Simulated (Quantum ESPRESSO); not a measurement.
## Input and output of a self-consistent single point for YAlGe (Cmcm, 6 atoms in the cell) (Quantum ESPRESSO)

Level of theory: PBEsol, PSlibrary PAW (PBE) pseudopotentials (plane waves; Quantum ESPRESSO).

Input:

```fortran
&CONTROL
  calculation = 'scf',
  outdir = './out',
  pseudo_dir = './',
  tprnfor = .true.,
  tstress = .true.,
/
&SYSTEM
  ibrav = 9,
  A = 4.05040000,
  B = 10.44000000,
  C = 5.76460000,
  nat = 6,
  ntyp = 3,
  ecutwfc = 45,
  ecutrho = 315,
  occupations = 'smearing',
  smearing = 'gauss',
  degauss = 0.0073499,
  input_dft = 'pbesol',
/
&ELECTRONS
  conv_thr = 1.0d-9,
/
ATOMIC_SPECIES
Y     88.9058  Y.pbe-spn-kjpaw_psl.1.0.0.UPF
Ge    72.6300  Ge.pbe-n-kjpaw_psl.1.0.0.UPF
Al    26.9815  Al.pbe-n-kjpaw_psl.1.0.0.UPF
ATOMIC_POSITIONS {crystal}
Y    -0.69010000    0.30990000   -0.25000000
Y    -0.30990000    0.69010000   -0.75000000
Ge   -0.39420000    0.60580000   -0.25000000
Ge   -0.60580000    0.39420000   -0.75000000
Al    0.00000000    0.00000000    0.00000000
Al    0.00000000    0.00000000   -0.50000000
K_POINTS {automatic}
6 6 4  0 0 0
```

Output, abridged:

```
     file Y.pbe-spn-kjpaw_psl.1.0.0.UPF: wavefunction(s)  4S 4P renormalized
     file Al.pbe-n-kjpaw_psl.1.0.0.UPF: wavefunction(s)  3S 3P renormalized
     G-vector sticks info
     --------------------
     sticks:   dense  smooth     PW     G-vecs:    dense   smooth      PW
     Sum        1887    1087    335                77699    33653    5731

     bravais-lattice index     =            9
     lattice parameter (alat)  =       7.6541  a.u.
     unit-cell volume          =     822.4968 (a.u.)^3
     number of atoms/cell      =            6
     number of atomic types    =            3
     number of electrons       =        36.00
     number of Kohn-Sham states=           22
     kinetic-energy cutoff     =      45.0000  Ry
     charge density cutoff     =     315.0000  Ry
     scf convergence threshold =      1.0E-09
     mixing beta               =       0.7000
     number of iterations used =            8  plain     mixing
     Exchange-correlation= PBESOL
                           (   1   4  10   8   0   0   0)

     crystal axes: (cart. coord. in units of alat)
               a(1) = (   0.500000   1.288762   0.000000 )
               a(2) = (  -0.500000   1.288762   0.000000 )
               a(3) = (   0.000000   0.000000   1.423217 )

     reciprocal axes: (cart. coord. in units 2 pi/alat)
               b(1) = (  1.000000  0.387969 -0.000000 )
               b(2) = ( -1.000000  0.387969  0.000000 )
               b(3) = (  0.000000 -0.000000  0.702633 )

     ./Y.pbe-spn-kjpaw_psl.1.0.0.UPF
     Pseudo is Projector augmented-wave + core cor, Zval = 11.0
     Shape of augmentation charge: PSQ
     Using radial grid of 1223 points,  6 beta functions with:
     Q(r) pseudized with 0 coefficients

     ./Ge.pbe-n-kjpaw_psl.1.0.0.UPF
     Pseudo is Projector augmented-wave + core cor, Zval =  4.0
     Shape of augmentation charge: PSQ
     Using radial grid of 1207 points,  4 beta functions with:
     Q(r) pseudized with 0 coefficients

     ./Al.pbe-n-kjpaw_psl.1.0.0.UPF
     Pseudo is Projector augmented-wave + core cor, Zval =  3.0
     Shape of augmentation charge: PSQ
     Using radial grid of 1135 points,  6 beta functions with:
     Q(r) pseudized with 0 coefficients

     atomic species   valence    mass     pseudopotential
     Y                11.00    88.90580     Y ( 1.00)
     Ge                4.00    72.63000     Ge( 1.00)
     Al                3.00    26.98150     Al( 1.00)

      8 Sym. Ops., with inversion, found ( 4 have fractional translation)

   Cartesian axes

     site n.     atom                  positions (alat units)
         1        Y      tau(   1) = (  -0.5000000  -0.4899872  -0.3558044  )
         2        Y      tau(   2) = (  -0.5000000   0.4899872  -1.0674131  )
         3        Ge     tau(   3) = (  -0.5000000   0.2727020  -0.3558044  )
         4        Ge     tau(   4) = (  -0.5000000  -0.2727020  -1.0674131  )
         5        Al     tau(   5) = (   0.0000000   0.0000000   0.0000000  )
         6        Al     tau(   6) = (   0.0000000   0.0000000  -0.7116087  )

     number of k points=    39  Gaussian smearing, width (Ry)=  0.0073
                       cart. coord. in units 2pi/alat
        k(    1) = (   0.0000000   0.0000000   0.0000000), wk =   0.0138889
        k(    2) = (   0.0000000   0.0000000   0.1756583), wk =   0.0277778
        k(    3) = (   0.0000000   0.0000000  -0.3513167), wk =   0.0138889
   [... 36 lines left out ...]

     Dense  grid:    77699 G-vectors     FFT dimensions: (  60,  60,  64)

     Smooth grid:    33653 G-vectors     FFT dimensions: (  45,  45,  48)

     Initial potential from superposition of free atoms

     starting charge      35.9861, renormalised to      36.0000

     Self-consistent Calculation

     iteration #  1     ecut=    45.00 Ry     beta= 0.70
     Davidson diagonalization with overlap
     ethr =  1.00E-02,  avg # of iterations =  2.0

     Threshold (ethr) on eigenvalues was too large:
     Diagonalizing with lowered threshold

     Davidson diagonalization with overlap
     ethr =  1.77E-04,  avg # of iterations =  4.6

     total energy              =    -956.88496066 Ry
     estimated scf accuracy    <       0.06607684 Ry

     iteration #  2     ecut=    45.00 Ry     beta= 0.70
     Davidson diagonalization with overlap
     ethr =  1.84E-04,  avg # of iterations =  2.5

     total energy              =    -956.89587613 Ry
     estimated scf accuracy    <       0.01391501 Ry

     iteration #  3     ecut=    45.00 Ry     beta= 0.70
     Davidson diagonalization with overlap
     ethr =  3.87E-05,  avg # of iterations =  2.5

     total energy              =    -956.89900591 Ry
     estimated scf accuracy    <       0.00114379 Ry

   [... 4 blocks of this kind left out ...]

     iteration #  8     ecut=    45.00 Ry     beta= 0.70
     Davidson diagonalization with overlap
     ethr =  6.98E-10,  avg # of iterations =  3.3

     total energy              =    -956.89928324 Ry
     estimated scf accuracy    <          5.0E-09 Ry

     iteration #  9     ecut=    45.00 Ry     beta= 0.70
     Davidson diagonalization with overlap
     ethr =  1.40E-11,  avg # of iterations =  5.3

     End of self-consistent calculation

          k = 0.0000 0.0000 0.0000 (  4199 PWs)   bands (ev):

   -32.6075 -32.5791 -12.8096 -12.7390 -12.7300 -12.6372 -12.5570 -12.5406
    -1.1927   0.9630   4.6715   6.0725   7.0415   7.2781   7.8436   7.9644
     7.9902   8.9541  10.4338  10.8679  11.9231  11.9245

          k = 0.0000 0.0000 0.1757 (  4191 PWs)   bands (ev):

   -32.6033 -32.5832 -12.8039 -12.7506 -12.7028 -12.6231 -12.5840 -12.5548
    -0.9302   0.5703   4.8978   6.2966   6.8758   7.1806   7.6232   7.9664
     8.3986   8.8864  10.3909  11.0716  11.2264  11.7341

   [... 37 blocks of this kind left out ...]

     the Fermi energy is     9.6625 ev

!    total energy              =    -956.89928324 Ry
     estimated scf accuracy    <          8.8E-10 Ry
     smearing contrib. (-TS)   =      -0.00076786 Ry
     internal energy E=F+TS    =    -956.89851538 Ry

     The total energy is F=E-TS. E is the sum of the following terms:
     one-electron contribution =     -28.89424219 Ry
     hartree contribution      =      30.72028121 Ry
     xc contribution           =     -53.97288456 Ry
     ewald contribution        =    -143.28571772 Ry
     one-center paw contrib.   =    -761.46595212 Ry

     convergence has been achieved in   9 iterations

     Forces acting on atoms (cartesian axes, Ry/au):

     atom    1 type  1   force =     0.00000000    0.00012937    0.00000000
     atom    2 type  1   force =    -0.00000000   -0.00012937    0.00000000
     atom    3 type  2   force =     0.00000000    0.00043397    0.00000000
     atom    4 type  2   force =     0.00000000   -0.00043397    0.00000000
     atom    5 type  3   force =     0.00000000    0.00000000    0.00000000
     atom    6 type  3   force =     0.00000000    0.00000000    0.00000000

     Total force =     0.000640     Total SCF correction =     0.000045

          total   stress  (Ry/bohr**3)                   (kbar)     P=      -19.87
  -0.00009997  -0.00000000   0.00000000          -14.71       -0.00        0.00
   0.00000000  -0.00016607   0.00000000            0.00      -24.43        0.00
   0.00000000   0.00000000  -0.00013912            0.00        0.00      -20.46

   JOB DONE.
```

The run converged in 9 iterations.

The starting cell comes from a database of published, mostly measured structures (it also holds non-ambient and calculated ones), without a prior relaxation at this level.

Cost on one core of a shared machine: roughly 2 min.
